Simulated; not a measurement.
## By hand: formation energy of Ag_Al in Al (fcc, Fm-3m)

Subject: the formation energy of Ag_Al in Al (fcc, Fm-3m). Reaction: 63 Al (fcc) + Ag (fcc) → cell A.

A: a supercell of 64 sites of Al (fcc, Fm-3m) with Ag on an Al site (12 Al at 2.87 Å); spin state with PBE: run without spin.

The program with PAW potentials; structures come from PBE relaxations, nuclei static, no net charge. The program runs with its default PAW set. Other levels take these structures. The lattices are those relaxed with PBE, so at other levels the solids can be strained. Larger cells are relaxed from a start prepared with the learned potential CHGNet, on a coarser mesh till forces fall under 0.03 eV/Å, which some starts already meet. A dispersion term (D3(BJ), or D4 for r2SCAN) was computed beside these levels and is taken off wherever the name lacks it. Mesh and cell size may move defect energies by 0.1 eV or more. Cell A has symmetry Fm-3m within 0.02 Å and got no random move, so less symmetric positions, which may lie lower, weren't tried.

Total energies of the cells in eV, at zero smearing width. They compare only within one column; the weights balance every element.

```csv
cell,atoms,weight,r2SCAN
A: Al:Ag_Al,64,+1,-41649.55622
Al (fcc),64,−63/64,-34586.24625
Ag (fcc),1,−1,-7603.94022
```

r2SCAN: (-41649.55622) − 63/64 × (-34586.24625) − (-7603.94022) = 0.220 eV.

What follows from the r2SCAN value: With the reservoirs of the reaction as written, and without entropy terms or charged states, the share of sites that hold the defect in equilibrium is exp(−0.22 eV/k_BT) = 0.078 at 1000 K. This is only a formal figure: aluminium is already molten at that temperature, and the formula holds for dilute defects that don't interact.
